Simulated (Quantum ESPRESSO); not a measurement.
Several settings converged on a (001) slab of BN (cut from a parent of space group no. 194; 8 atoms in the cell)

```xyz
8
Lattice="2.4915 0.0000 0.0000 -1.2457 2.1577 0.0000 0.0000 0.0000 23.9401" Properties=species:S:1:pos:R:3 pbc="T T T"
B      1.2457     0.7192     7.0000
B      0.0000     1.4385    10.3134
N      0.0000     1.4385     7.0000
N      1.2457     0.7192    10.3134
B      1.2457     0.7192    13.6267
B      0.0000     1.4385    16.9401
N      0.0000     1.4385    13.6267
N      1.2457     0.7192    16.9401
```

Base method: PBE, GBRV 1.5 ultrasoft (PBE) pseudopotentials (plane waves; Quantum ESPRESSO).

Base settings: ecutwfc = 40 Ry; ecutrho = 200 Ry; occupations = smearing; smearing = fd; degauss = 0.000734986 Ry; potentials = {B: b_pbe_v1.4.uspp.F.UPF, N: n_pbe_v1.2.uspp.F.UPF}; K_POINTS = automatic 5 5 1 0 0 0; conv_thr = 1e-11 Ry; mixing_beta = 0.5.

The count of work is k-points × plane waves × bands × iterations; it is no time. 

**The vacuum**

The mesh stays at the base's, so the ladder's end is converged at best in this setting alone.

Only quantities that move along the ladder and can be compared are tabulated.

```csv
vacuum between outermost atoms (Å),free energy less the last step's (meV/atom),largest difference of a force vector from the last step's (eV/Å),count of work / last
3.0,10.30,0.191,0.30
4.0,-0.10,0.006,0.35
5.0,-0.17,0.005,0.37
6.0,-0.03,0.004,0.37
7.0,0.00,0.002,0.43
8.0,-0.01,0.003,0.45
10.0,0.01,0.000,0.43
12.0,0.00,0.002,0.47
14.0,0.00,0.000,0.56
17.0,-0.01,0.003,0.67
20.0,0.00,0.002,0.75
25.0,-0.01,0.004,0.87
30.0,0.00,0.000,1.0
```

Smallest vacuum between outermost atoms (Å) that holds the free energy within 2 meV/atom of the last step, with all finer ones: 4.0, at 0.35 of the last step's count of work; the step before is off by 10 meV/atom.

Smallest vacuum between outermost atoms (Å) that holds the forces within 0.01 eV/Å of the last step, with all finer ones: 4.0, at 0.35 of the last step's count of work; the step before is off by 0.19 eV/Å.

Plain PBE lacks the long-range dispersion that attracts BN layers to each other, so so small a vacuum suffices for this functional alone. With a dispersion correction, the vacuum must be converged anew.

**The k-point mesh**

Only quantities that move along the ladder and can be compared are tabulated.

```csv
K_POINTS,free energy less the last step's (meV/atom),count of work / last
automatic 3 3 1 0 0 0,48.76,0.040
automatic 4 4 1 0 0 0,9.01,0.054
automatic 5 5 1 0 0 0,3.51,0.062
automatic 6 6 1 0 0 0,0.11,0.087
automatic 7 7 1 0 0 0,0.13,0.100
automatic 8 8 1 0 0 0,0.03,0.12
automatic 9 9 1 0 0 0,0.00,0.15
automatic 11 11 1 0 0 0,0.00,0.20
automatic 13 13 1 0 0 0,0.00,0.24
automatic 15 15 1 0 0 0,0.00,0.36
automatic 18 18 1 0 0 0,0.00,0.46
automatic 21 21 1 0 0 0,0.00,0.60
automatic 24 24 1 0 0 0,0.00,0.76
automatic 28 28 1 0 0 0,0.00,1.0
```

Coarsest K_POINTS that holds the free energy within 0.5 meV/atom of the last step, with all finer ones: automatic 6 6 1 0 0 0, at 0.087 of the last step's count of work; the step before is off by 3.5 meV/atom.

**The plane-wave cutoff**

Moved along: ecutrho.

The mesh stays at the base's, so the ladder's end is converged at best in this setting alone.

Only quantities that move along the ladder and can be compared are tabulated.

| ecutwfc | free energy less the last step's (meV/atom) | largest difference of a force vector from the last step's (eV/Å) | count of work / last |
|---|---|---|---|
| 20 Ry | 1058.36 | 0.057 | 0.11 |
| 24 Ry | 344.97 | 0.015 | 0.14 |
| 28 Ry | 107.75 | 0.008 | 0.18 |
| 34 Ry | 16.36 | 0.006 | 0.24 |
| 40 Ry | 6.49 | 0.002 | 0.33 |
| 48 Ry | 5.34 | 0.003 | 0.46 |
| 60 Ry | 1.41 | 0.001 | 0.65 |
| 80 Ry | 0.00 | 0.000 | 1.0 |

Coarsest ecutwfc that holds the free energy within 2 meV/atom: not settled: the last two steps still differ by 1.4 meV/atom, over half the tolerance, so the ladder does not show it.

Coarsest ecutwfc that holds the forces within 0.01 eV/Å of the last step, with all finer ones: 28 Ry, at 0.18 of the last step's count of work; the step before is off by 0.015 eV/Å.

On the base run: the starting cell has typed, rounded lattice constants, without a prior relaxation at this level. The slab is cut from that crystal, and its faces are unrelaxed. Its lattice was rescaled by up to half a per cent. Spin polarisation is off, which suits this slab: the cut runs between flat BN layers and leaves no dangling bonds.

Left out of this page: 1 run of the series outside the window shown, repeating another row's setting, or not comparable.
